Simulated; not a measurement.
Effect of O vacancy, symmetric start on CaO

Take a 16-atom supercell of CaO in the rock salt structure (space group Fm-3m, No. 225; a = 4.831 Å) at its relaxed geometry as the base.

The change: a neutral O vacancy, symmetric start, atoms relaxed at fixed cell.

Method: PBE (plane waves to 420 eV, PAW, without spin-orbit coupling). k-mesh 5×5×5 (Γ-centred); smearing 0.01 eV (Fermi–Dirac).

```tsv
quantity	base	changed	shift
pressure	0.0 GPa	2.4 GPa	+2.4 GPa
energy gained by relaxation	–	0.05 eV	–
largest displacement of a host atom from its site in the perfect cell	–	0.03 Å	–
mean distance from the defect site to its nearest host atoms	4.56 bohr	4.62 bohr	+0.06 bohr
```

Final structure:

```yaml
crystal:
  lattice:
    - [0.00000, 4.83070, 4.83070]
    - [4.83070, 0.00000, 4.83070]
    - [4.83070, 4.83070, 0.00000]
  atoms:
    - { symbol: O, position: [0.00000, 0.00000, 0.50000] }
    - { symbol: O, position: [0.00000, 0.50000, 0.00000] }
    - { symbol: O, position: [0.00000, 0.50000, 0.50000] }
    - { symbol: O, position: [0.50000, 0.00000, 0.00000] }
    - { symbol: O, position: [0.50000, 0.00000, 0.50000] }
    - { symbol: O, position: [0.50000, 0.50000, 0.00000] }
    - { symbol: O, position: [0.50000, 0.50000, 0.50000] }
    - { symbol: Ca, position: [0.25000, 0.25000, 0.25000] }
    - { symbol: Ca, position: [0.25326, 0.25326, 0.74674] }
    - { symbol: Ca, position: [0.25326, 0.74674, 0.25326] }
    - { symbol: Ca, position: [0.25326, 0.74674, 0.74674] }
    - { symbol: Ca, position: [0.74674, 0.25326, 0.25326] }
    - { symbol: Ca, position: [0.74674, 0.25326, 0.74674] }
    - { symbol: Ca, position: [0.74674, 0.74674, 0.25326] }
    - { symbol: Ca, position: [0.75000, 0.75000, 0.75000] }
```

In so small a cell the defect repeats every few ångströms: this is an ordered compound, not a dilute defect. The defect started on the symmetric site and kept its symmetry, so it may sit on a saddle. The defect cell was run spin-polarised and ends with 0.0 μB, as expected for a neutral O vacancy in CaO, whose two left-over electrons pair up.

The program is a quantum-chemistry and plane-wave code.
